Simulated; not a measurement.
Consider MoSe2 in the 2H-MoS2 type structure (space group P6_3/mmc, No. 194; a = 3.3054 Å, c = 13.0957 Å; layered, stacked along the Cartesian z axis).

Method: Kohn–Sham DFT with the r2SCAN+rVV10 functional, run with PAW and 500 eV plane waves, no SOC.

For the base:

The pressure is 0.00 GPa.

Now apply this change: the cell is scaled by 1.0133 in all directions; the atoms relax in the strained cell.

**Question.** How does this affect the largest internal atomic displacement?

**Answer.** The largest internal atomic displacement comes out as 0.035 Å.

**Question.** What does the calculation give for the pressure after the change?

**Answer.** The pressure (mean of the normal stresses, compression positive) goes from zero to -2.25 GPa.

**Question.** How does this affect the energy relative to the base?

**Answer.** The energy increases by 6.1 meV/atom.

No phonon test of stability was made.
